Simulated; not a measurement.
Start from Mg2Sn (space group Fm-3m, No. 225; a = 6.818 Å; relaxed with 0.1 eV smearing). Axes: x, y, z lie along the cube axes.

Method: PBE/PAW, scalar-relativistic without spin-orbit coupling, earlier PAW set.

Base values:

The pressure is 0.0 GPa and the shortest interatomic distance is 2.952 Å. The band gap is zero.

It is then changed as follows: uniaxial strain ε_xx = −2.52 %, all other strain components held at zero; the atoms relax in the strained cell.

Task: What happens to the pressure, energy relative to the base, shortest interatomic distance and band gap?

Result: The pressure (mean of the normal stresses, compression positive) goes from zero to 1.1 GPa; the energy goes up by 3.8 meV/atom; the shortest interatomic distance falls by 0.0246 Å (2.952 Å → 2.928 Å); the band gap is still zero.

Stability against distortions was not tested.
